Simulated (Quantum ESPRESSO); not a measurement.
Worked example: self-consistent single point of In3S4 (P1, 14 atoms in the cell) in Quantum ESPRESSO.

Computed with LDA (PZ), PseudoDojo fully relativistic norm-conserving (PBE) pseudopotentials (plane waves; Quantum ESPRESSO). Spin–orbit coupling was off despite the fully relativistic files, and these files were made for PBE, so using them with LDA is inconsistent.

```
CELL_PARAMETERS angstrom
      0.00000     5.52841     5.52841
      5.52841     0.00000     5.52841
      5.52841     5.52841     0.00000
ATOMIC_POSITIONS crystal
  In 0.25532 0.25468 0.24105
  In 0.00156 0.99284 0.00198
  In 0.12410 0.62923 0.63158
  In 0.62953 0.62619 0.12184
  In 0.62104 0.12795 0.63218
  In 0.63790 0.62528 0.61795
  S  0.39037 0.87091 0.86765
  S  0.38407 0.38151 0.84756
  S  0.86360 0.39981 0.87466
  S  0.37184 0.38987 0.38442
  S  0.86988 0.86085 0.86314
  S  0.38193 0.84683 0.38445
  S  0.86900 0.86568 0.39943
  S  0.84986 0.37838 0.38210
```

Reference input (self-consistent single point, DFT, LDA (PZ), plane waves, GBRV 1.5 ultrasoft (LDA) pseudopotentials): ecutwfc = 40 Ry; ecutrho = 200 Ry; occupations = smearing; smearing = fermi-dirac; degauss = 0.0099958 Ry; potentials = {In: in_lda_v1.4.uspp.F.UPF, S: s_lda_v1.4.uspp.F.UPF}; K_POINTS = automatic 3 3 3 0 0 0; conv_thr = 1e-09 Ry; mixing_beta = 0.5. This run's input differs from it in these lines:

```diff
@@ -12,4 +12,3 @@
    ntyp = 2,
-   ecutwfc = 40,
-   ecutrho = 200,
+   ecutwfc = 70,
    occupations = 'smearing',
@@ -17,2 +16,3 @@
    degauss = 0.0099958,
+   input_dft = 'pz',
 /
@@ -23,4 +23,4 @@
 ATOMIC_SPECIES
-In   114.8180  in_lda_v1.4.uspp.F.UPF
-S     32.0600  s_lda_v1.4.uspp.F.UPF
+In   114.8180  In.upf
+S     32.0600  S.upf
 ATOMIC_POSITIONS {crystal}
```

The program printed (abridged):

```
     Self-consistent Calculation

     iteration #  1     ecut=    70.00 Ry     beta= 0.50

     Threshold (ethr) on eigenvalues was too large:
     Diagonalizing with lowered threshold

     total energy              =    -970.39872811 Ry
     estimated scf accuracy    <       0.53938167 Ry

     iteration #  2     ecut=    70.00 Ry     beta= 0.50

     total energy              =    -970.53950276 Ry
     estimated scf accuracy    <       0.04203765 Ry

     iteration #  3     ecut=    70.00 Ry     beta= 0.50

     total energy              =    -970.54410054 Ry
     estimated scf accuracy    <       0.00726325 Ry

   [... 7 blocks of this kind left out ...]

     iteration # 11     ecut=    70.00 Ry     beta= 0.50

     total energy              =    -970.54516370 Ry
     estimated scf accuracy    <          1.3E-09 Ry

     iteration # 12     ecut=    70.00 Ry     beta= 0.50
     End of self-consistent calculation

     the Fermi energy is     7.8495 ev

!    total energy              =    -970.54516370 Ry
     estimated scf accuracy    <          5.8E-10 Ry
     smearing contrib. (-TS)   =      -0.02047130 Ry
     internal energy E=F+TS    =    -970.52469240 Ry

     convergence has been achieved in  12 iterations

     Forces acting on atoms (cartesian axes, Ry/au):

     atom    1 type  1   force =     0.00358493    0.00601853   -0.01321978
     atom    2 type  1   force =     0.00949715   -0.00711733    0.00053743
     atom    3 type  1   force =    -0.01947426   -0.00638508   -0.00365036
     atom    4 type  1   force =     0.00647793   -0.00501228   -0.01776724
     atom    5 type  1   force =    -0.01325049   -0.01358376   -0.00648760
   [... lines left out ...]

     Total force =     0.057107     Total SCF correction =     0.000066

          total   stress  (Ry/bohr**3)                   (kbar)     P=      -22.59
  -0.00013155   0.00001384  -0.00001372          -19.35        2.04       -2.02
   0.00001384  -0.00017364   0.00000324            2.04      -25.54        0.48
  -0.00001372   0.00000324  -0.00015545           -2.02        0.48      -22.87

   JOB DONE.
```

The run converged in 12 iterations. Against the reference run the pressure goes from -3.37 to -2.26 GPa and the largest force hardly changes (0.705 to 0.700 eV/Å).

The starting cell comes from a database of computed structures (which also holds hypothetical and non-ambient phases and stackings), without a prior relaxation at this level. Its atoms were displaced at random from the sites of space group no. 227. The run gives no clean gap (levels at the Fermi energy touch, overlap or are partly filled at this smearing), which alone does not show that the compound is a metal.

Cost on one core of a shared machine: roughly 10 min.
